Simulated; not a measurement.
The parent structure is Li in the bcc (W type) structure (space group Im-3m, No. 229; relaxed with 0.1 eV smearing).

```
Li
1.0
   -1.71759     1.71759     1.71759
    1.71759    -1.71759     1.71759
    1.71759     1.71759    -1.71759
Li
1
Direct
  0.00000   0.00000   0.00000
```

Cartesian axes are those of the cell as printed.

Calculations: DFT with PBE, PAW potentials and a 420 eV plane-wave cutoff, no spin-orbit coupling.

One thing is altered: tensor shear ε_xy = +2.00 % (engineering shear γ = 0.0400); the atoms relax in the strained cell.

Question: How does this affect the energy relative to the base and stress?

Answer: The energy goes up by 1.1 meV/atom; the stress (xx, yy, zz, yz, xz, xy; compression positive) amounts to (0.0, 0.0, 0.0, 0.0, 0.0, -0.4) GPa.

No phonon test of stability was made.
